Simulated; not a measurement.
Given:

End structure of H2O on the 1x1 (10-10) surface of wurtzite ZnO (cut with top plane O + Zn), one in a 2x1 cell, started at the site 'over O at depth 0.9 Å':

```xyz
35
Lattice="6.5590 0.0000 0.0000 0.0000 5.2938 0.0000 0.0000 0.0000 28.5000" Properties=species:S:1:pos:R:3 pbc="T T T"
O      1.6397     1.9980     9.5337
O      4.9192     1.9980     9.5337
Zn     1.6397     5.4592     9.8703
Zn     4.9192     5.4592     9.8703
O      0.0000     4.6170    10.4747
O      3.2795     4.6170    10.4747
Zn     0.0000     2.6193    10.3425
Zn     3.2795     2.6193    10.3425
O      0.0000     1.9680    12.3364
O      3.2795     1.9680    12.3364
Zn     0.0000     5.2726    12.4339
Zn     3.2795     5.2726    12.4339
O      1.6397     4.6064    13.3227
O      4.9192     4.6064    13.3227
Zn     1.6397     2.5965    13.2567
Zn     4.9192     2.5965    13.2567
O      1.6411     1.9583    15.1491
O      4.9221     1.9679    15.1675
Zn     1.6368     5.2569    15.2100
Zn     4.9203     5.2608    15.2148
O      0.0032     4.6147    16.1187
O      3.2741     4.6150    16.1108
Zn     0.0203     2.6235    16.0510
Zn     3.2638     2.6234    16.0485
O      0.0313     1.9726    17.9683
O      3.2614     1.9770    17.9645
Zn    -0.0155     5.2601    18.0483
Zn     3.2836     5.2638    18.0338
O      1.6387     4.6443    18.9551
O      4.9096     4.6274    18.8855
Zn     1.6413     2.7159    18.8968
Zn     4.9278     2.7914    18.5060
O      1.6130     1.3658    20.4767
H      2.3987     1.3847    21.0452
H      1.6345     0.4297    19.9714
```

Model: 35-atom slab, 9.4 Å thick at the start under the adsorbate (thin: gaps and levels are the slab's own), 3x4x1 mesh, Fermi-Dirac 0.01 eV, dipole correction, 16 atoms held, the rest relaxed; no symmetry held; no spin, no spin-orbit, no U. At the end it is bonded to Zn. In D3-corrected PBE it is, or lies within 0.03 eV of, the lowest of the starts that converged.

A negative adsorption energy means that the adsorbate is more stable on the surface than in its reference.

Task: What is the computed change of the step from the bottom to the top vacuum level, against the clean slab (unnamed code with PBE with D3(BJ) dispersion)?

Result: -0.79 eV

Task: Predict the adsorption energy against H2O(g) from PBE with D3(BJ) dispersion.

Result: -1.12 eV
